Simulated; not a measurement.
Structure of amorphous Al30O47 on bcc Mo (110) (periodic cell): The frame is taken from a snapshot of dynamics held at 1350 K (mean kinetic temperature of the stretch 1385 K), run with the CHGNet potential and a short-range wall. O atoms were pushed apart under 1.9 Å during the dynamics, to hinder bonds among them. The film was packed at a set density and make-up, and crystal atoms are held in the hot stages. The stretch lasted under a few ps.

```
CELL_PARAMETERS angstrom
      9.48245     0.00000     0.00000
      0.00000     8.94014     0.00000
      0.00000     0.00000    19.04182
ATOMIC_POSITIONS crystal
  Mo 0.03063 0.01752 0.03137
  Mo 0.13006 0.27486 0.02932
  Mo 0.97492 0.48471 0.02552
  Mo 0.16685 0.75783 0.01781
  Mo 0.33205 0.99699 0.02043
  Mo 0.49548 0.25834 0.02350
  Mo 0.32668 0.53812 0.01831
  Mo 0.51832 0.73840 0.01057
  Mo 0.66966 0.97281 0.02894
  Mo 0.82694 0.25946 0.01570
  Mo 0.65639 0.47058 0.02718
  Mo 0.84245 0.74012 0.02824
  Mo 0.16667 0.00000 0.13313
  Mo 0.00000 0.25000 0.13313
  Mo 0.16667 0.50000 0.13313
  Mo 0.00000 0.75000 0.13313
  Mo 0.50000 0.00000 0.13313
  Mo 0.33333 0.25000 0.13313
  Mo 0.50000 0.50000 0.13313
  Mo 0.33333 0.75000 0.13313
  Mo 0.83333 0.00000 0.13313
  Mo 0.66666 0.25000 0.13313
  Mo 0.83333 0.50000 0.13313
  Mo 0.66666 0.75000 0.13313
  Mo 0.00000 0.00000 0.25051
  Mo 0.16667 0.25000 0.25051
  Mo 0.00000 0.50000 0.25051
  Mo 0.16667 0.75000 0.25051
  Mo 0.33333 0.00000 0.25051
  Mo 0.50000 0.25000 0.25051
  Mo 0.33333 0.50000 0.25051
  Mo 0.50000 0.75000 0.25051
  Mo 0.66666 0.00000 0.25051
  Mo 0.83333 0.25000 0.25051
  Mo 0.66666 0.50000 0.25051
  Mo 0.83333 0.75000 0.25051
  Mo 0.15651 0.99934 0.36224
  Mo 0.01817 0.23189 0.37809
  Mo 0.18462 0.50154 0.35213
  Mo 0.98668 0.74938 0.35270
  Mo 0.50888 0.99253 0.36281
  Mo 0.31304 0.25596 0.36592
  Mo 0.47548 0.51131 0.37393
  Mo 0.32460 0.76304 0.37441
  Mo 0.80063 0.02101 0.36115
  Mo 0.66480 0.24189 0.36661
  Mo 0.84200 0.48568 0.36795
  Mo 0.64389 0.72009 0.35817
  Al 0.80005 0.90229 0.75009
  Al 0.52818 0.22097 0.52808
  Al 0.04763 0.62673 0.57490
  Al 0.61343 0.74287 0.54689
  Al 0.12062 0.74383 0.73070
  Al 0.93709 0.60047 0.83515
  Al 0.01421 0.86012 0.89874
  Al 0.02730 0.07122 0.69507
  Al 0.41594 0.34987 0.69597
  Al 0.44958 0.72233 0.70030
  Al 0.25455 0.09394 0.78595
  Al 0.76604 0.60314 0.68939
  Al 0.79362 0.43893 0.55959
  Al 0.00637 0.20829 0.83310
  Al 0.05131 0.42306 0.70009
  Al 0.65902 0.69561 0.84510
  Al 0.31408 0.77514 0.85904
  Al 0.70755 0.12579 0.66262
  Al 0.39995 0.50993 0.56209
  Al 0.45793 0.41283 0.86444
  Al 0.87116 0.85073 0.49357
  Al 0.23604 0.20906 0.59070
  Al 0.45405 0.99895 0.64866
  Al 0.92839 0.17144 0.53648
  Al 0.69066 0.35830 0.78950
  Al 0.53832 0.04134 0.81226
  Al 0.13837 0.42958 0.48211
  Al 0.22513 0.87411 0.54720
  Al 0.19891 0.47583 0.82517
  Al 0.78778 0.07963 0.90118
  O  0.37293 0.12834 0.70313
  O  0.83559 0.04225 0.49596
  O  0.99523 0.24289 0.73823
  O  0.29287 0.83388 0.46332
  O  0.92621 0.52020 0.50132
  O  0.74146 0.62632 0.58959
  O  0.59955 0.99725 0.72505
  O  0.63988 0.84685 0.47051
  O  0.10874 0.55738 0.75949
  O  0.17006 0.72150 0.63487
  O  0.32221 0.57196 0.87635
  O  0.10151 0.73546 0.84329
  O  0.42199 0.54984 0.65568
  O  0.53925 0.23347 0.82180
  O  0.10349 0.06556 0.62089
  O  0.97127 0.06491 0.90065
  O  0.66646 0.33398 0.50923
  O  0.79591 0.22090 0.84030
  O  0.63070 0.30830 0.69480
  O  0.57039 0.08078 0.58966
  O  0.94634 0.52214 0.64585
  O  0.21979 0.56285 0.52705
  O  0.63101 0.50765 0.85828
  O  0.38027 0.43334 0.77972
  O  0.50153 0.79943 0.62057
  O  0.69526 0.96000 0.84600
  O  0.49443 0.12821 0.44729
  O  0.50429 0.60000 0.50336
  O  0.12972 0.97581 0.76379
  O  0.33075 0.02140 0.56480
  O  0.22090 0.91726 0.92579
  O  0.11380 0.23257 0.51996
  O  0.82856 0.73259 0.86851
  O  0.31635 0.75262 0.76165
  O  0.81296 0.51145 0.76995
  O  0.64564 0.73118 0.74082
  O  0.85059 0.02115 0.67951
  O  0.20595 0.37337 0.65078
  O  0.38637 0.30353 0.56809
  O  0.35958 0.33904 0.95004
  O  0.90979 0.74735 0.72137
  O  0.50630 0.74885 0.85842
  O  0.86670 0.27071 0.61155
  O  0.19231 0.25266 0.83721
  O  0.05175 0.82324 0.52884
  O  0.38023 0.99079 0.83657
  O  0.02573 0.44522 0.86681
```

All values below come from PBE, scalar-relativistic without spin-orbit coupling (plane waves to 420 eV, PAW). Sampling: a 2×2×1 Γ-centred mesh; Fermi-Dirac width 0.1 eV; no spin polarisation.

**Question.** What static pressure (without the ions' kinetic part) does the frame have on this sampling and cutoff?

**Answer.** 4.39 GPa

**Question.** Which atoms bear the largest forces, and how large is the r.m.s. force component?

**Answer.** O120 (7.22 eV/Å along [-0.78, 0.44, 0.45]), Al59 (5.39 eV/Å along [0.88, 0.38, 0.29]), O107 (4.81 eV/Å along [-0.85, -0.32, -0.42]), Mo2 (4.58 eV/Å along [0.81, -0.16, -0.56]), Al66 (4.58 eV/Å along [-0.59, 0.71, -0.39]), O98 (4.37 eV/Å along [0.85, 0.29, 0.43]), Al75 (4.12 eV/Å along [-0.56, -0.64, -0.52]), Al70 (4.08 eV/Å along [-0.62, -0.69, 0.39]). The r.m.s. component is 1.43 eV/Å.
